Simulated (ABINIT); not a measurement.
Input and output of a self-consistent single point for SrMn₂As₂ (P-3m1, 5 atoms in the cell) (ABINIT).

Computed with PBEsol, PAW (JTH v2.0 PBE PAW, files made for PBE) (plane waves; ABINIT).

The change in words: lattice scaled by 0.98. Reference geometry:
```
CELL_PARAMETERS angstrom
      4.07631     0.00000     0.00000
     -2.03816     3.53019     0.00000
      0.00000     0.00000     7.35147
ATOMIC_POSITIONS crystal
  Sr 0.00000 0.00000 0.00000
  Mn 0.66667 0.33333 0.38768
  Mn 0.33333 0.66667 0.61232
  As 0.66667 0.33333 0.71796
  As 0.33333 0.66667 0.28204
```
Moments meant for the start (each program seeds them in its own way; μB, in the order of the atoms Sr Mn Mn As As): 0.0 4.0 4.0 0.0 0.0.

Reference input (self-consistent single point, DFT, PBEsol, plane waves, PAW (JTH v2.0 PBE PAW, files made for PBE)): pseudos = [Sr.GGA_PBE-JTH.xml, Mn.GGA_PBE-JTH.xml, As.GGA_PBE-JTH.xml]; ecut = 30 Ha; pawecutdg = 60 Ha; pawxcdev = 0; ixc = -116133; nsppol = 2; occopt = 3; tsmear = 0.1 eV; ngkpt = 5 5 3; nshiftk = 1; shiftk = 0 0 0; potentials = JTH v2.0 PBE PAW. This run's input differs from it in these lines:

```diff
@@ -5,5 +5,5 @@
 rprim
-         4.0763099921    0.0000000018    0.0000000000
-        -2.0381549976    3.5301880059    0.0000000000
-         0.0000000000    0.0000000000    7.3514700000
+         3.9947837537    0.0000000572    0.0000000000
+        -1.9973919263    3.4595841847    0.0000000000
+         0.0000000000    0.0000000000    7.2044410000
 natom 5
@@ -14,6 +14,6 @@
          0.0000000000    0.0000000000    0.0000000000
-         2.0381549955    1.1767293365    2.8500178896
-        -0.0000000011    2.3534586712    4.5014521104
-         2.0381549955    1.1767293365    5.2780614012
-        -0.0000000011    2.3534586712    2.0734085988
+         1.9973918603    1.1531947664    2.7930176869
+        -0.0000000330    2.3063894755    4.4114233131
+         1.9973918603    1.1531947664    5.1725004604
+        -0.0000000330    2.3063894755    2.0319405396
       Angstrom
```

The program printed (abridged):

```
--- !BeginCycle
solver: {iscf: 17, nstep: 50, nline: 4, wfoptalg: 10, }
tolerances: {tolvrs: 1.00E-11, }
...

     iter   Etot(hartree)     deltaE(h) residm    nres2    magn
 ETOT  1  -451.06036220571    -4.51E+02 1.81E+01 1.91E+03 5.821
 ETOT  2  -480.25728507144    -2.92E+01 3.09E+00 6.18E+03 0.560
 ETOT  3  -469.45002908207     1.08E+01 5.31E+00 1.62E+03 0.845
 ETOT  4  -468.33280362226     1.12E+00 6.27E-02 5.48E+01 4.508
 ETOT  5  -468.43293604827    -1.00E-01 8.69E-02 1.73E+02 4.277
   [... 18 lines left out ...]
 ETOT 24  -468.28897852276    -3.16E-11 3.37E-05 9.97E-10 5.043
 ETOT 25  -468.28897852277    -1.13E-11 1.68E-05 2.54E-10 5.043
 ETOT 26  -468.28897852278    -4.09E-12 1.55E-05 8.28E-11 5.043
 ETOT 27  -468.28897852276     1.66E-11 7.98E-06 6.70E-12 5.043
 At SCF step   27       nres2   =  6.70E-12 < tolvrs=  1.00E-11 =>converged.

 Cartesian components of stress tensor (hartree/bohr^3)
  sigma(1 1)=  4.38356563E-05  sigma(3 2)=  0.00000000E+00
  sigma(2 2)=  4.38356567E-05  sigma(3 1)=  0.00000000E+00
  sigma(3 3)=  2.65840901E-05  sigma(2 1)= -5.05468149E-13

 Integrated electronic and magnetization densities in atomic spheres:
 Radius=ratsph(iatom), smearing ratsm=  0.0000. Diff(up-dn)=approximate z local magnetic moment.
 Atom    Radius    up_density   dn_density  Total(up+dn)  Diff(up-dn)
    1   2.20670     3.663715     3.665152      7.328867    -0.001437
    2   2.11192     7.836128     5.385903     13.222031     2.450225
    3   2.11192     7.836128     5.385903     13.222031     2.450225
    4   2.10392     6.335655     6.427141     12.762796    -0.091486
   [... lines left out ...]
 Total magnetization (from the atomic spheres):             4.716040
 Total magnetization (exact up - dn):                       5.042850
 Fermi (or HOMO) energy (hartree) =   0.24285   Average Vxc (hartree)=  -0.38249
 Fermi (or HOMO) energy (eV) =   6.60819   Average Vxc (eV)= -10.40814
   [... lines left out ...]
'-kT*entropy'       : -4.75213052781445E-03
total_energy        : -4.68288979236709E+02
total_energy_eV     : -1.27427911714177E+04
...

-Cartesian components of stress tensor (GPa)         [Pressure= -1.1205E+00 GPa]
- sigma(1 1)=  1.28968932E+00  sigma(3 2)=  0.00000000E+00
- sigma(2 2)=  1.28968933E+00  sigma(3 1)=  0.00000000E+00
- sigma(3 3)=  7.82130801E-01  sigma(2 1)= -1.48713839E-08

 Calculation completed.
```

The run converged in 27 iterations. Against the reference run the free energy falls by 20.6 meV/atom, the pressure goes from -4.15 to -1.12 GPa, the largest force goes from 0.219 to 0.152 eV/Å and the size of the net moment goes from 1.15 to 1.01 μB/atom.

The starting cell comes from a database of computed structures (which also holds hypothetical and non-ambient phases and stackings), without a prior relaxation at this level. For this run, on top of that: lattice scaled by 0.98. Both runs are ferromagnetic, with the two Mn moments parallel, whereas real SrMn₂As₂ is an antiferromagnet; the antiferromagnetic order was not run here, so the energies, pressures, forces and moments are those of the ferromagnetic state. The potentials were made for another functional than the one used.

Cost on one core of a shared machine: roughly 10 min.
